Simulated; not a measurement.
Input and output of a self-consistent single point for LiRhF₆ (R-3, 8 atoms in the cell) (unnamed code).

Level of theory: PBEsol, default PAW files made with PBE (plane waves; the unnamed code).

```
CELL_PARAMETERS angstrom
      2.51009     1.44920     4.51960
     -2.51009     1.44920     4.51960
      0.00000    -2.89840     4.51960
ATOMIC_POSITIONS crystal
  Li 0.50000 0.50000 0.50000
  Rh 0.00000 0.00000 0.00000
  F  0.23520 0.89020 0.63610
  F  0.63610 0.23520 0.89020
  F  0.89020 0.63610 0.23520
  F  0.76480 0.10980 0.36390
  F  0.36390 0.76480 0.10980
  F  0.10980 0.36390 0.76480
```

Reference input (self-consistent single point, DFT, PBEsol, plane waves, default PAW files made with PBE): basis.ecutwfc = 420 eV; kpoints.mp_grid.grid = 7 7 7; hamiltonian.xc = pbesol; hamiltonian.pseudopotentials = {kind: paw} (the program's default PAW files); scf.occupations.method = fermi_dirac; scf.occupations.width = 0.05 eV. This run's input differs from it in these lines:

Unnamed-code input:
```diff
@@ -22,3 +22,3 @@
 scf:
-  occupations: { method: fermi_dirac, width: 0.05 }
+  occupations: { method: gaussian, width: 0.1 }
 output:
```

Log, with long lists cut:

```
SCF iter   1: F=—  HF=-11342.074532 eV  |F-HF|=—  |Δ(HF+E_count)|=         —  Δρ=1.43e-2  dr2=1.37e-1  ethr=1.77e-3  ⟨swp⟩=6.1  Hψ=9385  notcnv=0  defer=41
all-band conjugate gradients solve this SCF's bands
preconditioner: auto → LDOS
SCF iter   2: F=—  HF=-11342.045638 eV  |F-HF|=—  |Δ(HF+E_count)|=   2.89e-2  Δρ=6.79e-3  dr2=3.68e-2  ethr=2.22e-4  ⟨swp⟩=2.0  Hψ=4363  notcnv=0  defer=132
   [... lines left out ...]
SCF iter   6: F=—  HF=-11342.044379 eV  |F-HF|=—  |Δ(HF+E_count)|=   1.43e-3  Δρ=1.45e-3  dr2=3.59e-3  ethr=2.71e-5  ⟨swp⟩=1.0  Hψ=2208  notcnv=0  defer=132
SCF iter   7: F=—  HF=-11342.043971 eV  |F-HF|=—  |Δ(HF+E_count)|=   4.08e-4  Δρ=2.88e-4  dr2=7.92e-5  ethr=5.80e-6  ⟨swp⟩=2.0  Hψ=2341  notcnv=0  defer=132
SCF iter   8: F=—  HF=-11342.043997 eV  |F-HF|=—  |Δ(HF+E_count)|=   2.68e-5  Δρ=5.50e-5  dr2=1.21e-6  ethr=1.28e-7  ⟨swp⟩=2.2  Hψ=3366  notcnv=0  defer=132
SCF iter   9: F=-11342.043998 eV  HF=-11342.043998 eV  |F-HF|=2.94e-8  |Δ(HF+E_count)|=   3.64e-7  Δρ=9.70e-6  dr2=6.36e-8  ethr=1.61e-10  ⟨swp⟩=8.2  Hψ=10961  notcnv=0
SCF 1 converged in 9 iterations: F = -11342.043998 eV  dr2 = 6.36e-8
Free energy (F): -11342.043998 eV
Internal energy: -11341.967605 eV  (E = F + TS)
E sigma→0 (E₀):  -11342.005801 eV
Entropy (-TS):   -0.076393 eV (-9.549 meV/atom)
Fermi energy:    2.309954 eV
--- Forces (eV/Å), atoms counted from 1 ---
  atom   1  Li     0.00000000    -0.00000000     0.00000000
  atom   2  Rh    -0.00000000     0.00000000     0.00000000
  atom   3  F      0.22893556     0.26001691    -0.21367018
  atom   4  F     -0.33964903     0.06825555    -0.21367018
  atom   5  F      0.11071347    -0.32827247    -0.21367018
  atom   6  F     -0.22893556    -0.26001691     0.21367018
  atom   7  F      0.33964903    -0.06825555     0.21367018
  atom   8  F     -0.11071347     0.32827247     0.21367018
--- Stress (GPa, compression-positive) ---
        2.002200      -0.000004       0.000000
        0.000004       2.002200      -0.000000
        0.000000      -0.000000       1.340855
  P = ⅓ Tr σ = 1.7818 GPa (17.818 kbar)
  The stress holds the Pulay correction. Without it, at fixed plane waves, as pw.x and ABINIT print it: P = 0.9503 GPa
```

The run converged in 9 iterations. Against the reference run the free energy rises by 2.8 meV/atom, the pressure hardly changes (1.82 to 1.78 GPa) and the largest force moves little (0.406 to 0.407 eV/Å).

The starting cell comes from a database of published, mostly measured structures (it also holds non-ambient and calculated ones), without a prior relaxation at this level. Spin polarisation is off, although Rh(V) is 4d⁴ and is expected to carry a local moment. The non-magnetic metal computed here is thus probably not the ground state, and the energies, forces and pressures hold for that state only. The unnamed code's pressure includes its estimate of the finite-basis (Pulay) stress. Without the estimate this run gives 0.95 GPa.
